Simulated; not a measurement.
Input:

```yaml
crystal:
  lattice:
    - [-0.02889, 2.55795, 2.55795]
    - [2.55795, -0.02889, 2.55795]
    - [2.55795, 2.55795, -0.02889]
  atoms:
    - { symbol: Sr, position: [0.00000, 0.00000, 0.00000] }
    - { symbol: O, position: [0.50000, 0.50000, 0.50000] }
```

All values below come from PBE, rigid bands (plane waves, PAW, scalar-relativistic). Condition of this run: biaxial stress in (111) of -1.8 GPa (compression positive) (the target of the relaxation). Cell: cell and atoms relaxed with PBEsol, then loaded as said.

Question: What conductivity effective mass do dilute electrons have at 300 K, taken from the conductivity averaged over directions?

Answer: 0.52 mₑ.

Question: Predict the hole conductivity mass (n e² τ/σ) at 300 K, with σ averaged over directions (the strain makes it differ between [111] and the plane across it).

Answer: 1.51 mₑ.

Question: And the band gap?

Answer: 3.29 eV at this level; semilocal functionals usually fall short of the measured gap.

Rigid bands, one relaxation time for all states, no polarons. Spin-orbit coupling is left out; where it splits the top of the valence band it changes the hole mass and lowers the gap by about a third of the splitting. Geometry: cell and atoms relaxed with PBEsol.
